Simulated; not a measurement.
**H interstitial started on Se in monolayer 1H WSe2**

The numbers are results of PBE, PAW (plane waves to 420 eV), not measurements. Cell and caveats: 48-site cell; 3×3×1 Γ-centred k-points; start: bound to Se, open side; no spin–orbit coupling; energies good to tenths of an eV; relaxed from one start, so a lower configuration may exist.

Neighbours after relaxation, in Å: of the H atom: Se 1.61, Se 2.56, Se 2.56, W 3.28, W 3.28.

The name describes the start; the neighbours show where the atoms ended.

| charge | moment (μB) | point group | largest move off a lattice site (Å) |
|---|---|---|---|
| 0 | 1.0 | Cs | 0.17 |

Point groups are those of the whole cell at tolerances of 0.03 and 0.1 Å ("near" where only the looser one holds); none is given for unsettled states.
